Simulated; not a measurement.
## Effect of pressure 30 GPa on PbS

Base system: PbS in the rock salt structure (space group Fm-3m, No. 225; a = 5.974 Å).

The change: a hydrostatic pressure of 30 GPa.

Method: Kohn–Sham DFT with the r2SCAN functional, run with PAW and 500 eV plane waves, spin-orbit coupling left out. Γ-centred 10×10×10 mesh, Fermi–Dirac width 0.05 eV.

```csv
quantity,base,changed,shift
volume per atom,26.65 Å³,20.02 Å³,-6.636 Å³
density,7.45 g/cm³,9.92 g/cm³,+2.47 g/cm³
lattice parameter a,5.974 Å,5.430 Å,-0.544 Å
shortest interatomic distance,2.987 Å,2.715 Å,-0.272 Å
enthalpy H = E + PV relative to the base's energy,–,+4.23 eV/atom,–
band gap (changed cell: only an upper bound; the sampled edges near L are no true band extrema and look like a crossing of inverted bands),0.69 eV,at most 0.20 eV,–
```

Final structure:

```
CELL_PARAMETERS angstrom
      0.00000     2.71520     2.71520
      2.71520     0.00000     2.71520
      2.71520     2.71520     0.00000
ATOMIC_POSITIONS crystal
  S  0.00000 0.00000 0.00000
  Pb 0.50000 0.50000 0.50000
```

Spin-orbit coupling, missing from the scalar runs, can matter with Pb. Load acts through the strain it causes; cell and atoms are relaxed under it. No phonon test of stability was made. No other phases were tried under pressure: the rock salt structure was kept, though real PbS leaves it well below 30 GPa. A zero or small gap of PbS under pressure 30 GPa can be the functional's error rather than a property of the material.
